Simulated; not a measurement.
CoPS3: response to strain

The reference is CoPS3 (space group C2/m, No. 12; ferromagnetic, with low-spin Co; a cell from a computed database, its experimental status unchecked; layered, stacked along the Cartesian z axis).

```
CELL_PARAMETERS angstrom
      2.86885    -4.97464     0.00000
      2.86885     4.97464     0.00000
     -1.93002     0.00000     6.19907
ATOMIC_POSITIONS crystal
  Co 0.33329 0.66671 0.50000
  Co 0.66671 0.33329 0.50000
  P  0.06017 0.06017 0.67422
  P  0.93983 0.93983 0.32578
  S  0.08033 0.43106 0.73503
  S  0.91967 0.56894 0.26497
  S  0.56894 0.91967 0.26497
  S  0.43106 0.08033 0.73503
  S  0.26995 0.26995 0.26365
  S  0.73005 0.73005 0.73635
```

Cartesian axes are those of the cell as printed.

Strains are applied to the cell and any free atomic positions relax; under stress the whole cell relaxes.

All numbers come from r2SCAN+rVV10 (PAW; 500 eV plane waves; no spin-orbit coupling).

Notes on the quantities. energy relative to the base: free energy F.

| case | energy relative to the base | volume per atom | largest site moment |
|---|---|---|---|
| base | 0 meV/atom | 17.69 Å³ | 1.02 μB |
| uniaxial strain ε_yy = −1.81 % | +3.1 meV/atom | 17.37 Å³ | 1.01 μB |
| uniaxial strain ε_zz = +3.51 % | +2.2 meV/atom | 18.32 Å³ | 1.03 μB |
| uniaxial stress, 0.5 GPa tension along x | +0.1 meV/atom | 17.73 Å³ | 1.02 μB |

The magnetic state is the one reached from the starting moments: low-spin Co²⁺ with about 1 μB per Co. Real CoPS3 is an antiferromagnet with high-spin Co²⁺, so its volume and response to strain can differ from these. Without a gap, meshes like the base's 9×9×7 leave anisotropic stresses uncertain by several tenths of a GPa, and small strain energies with them. Stability under load was not tested beyond the relaxation.
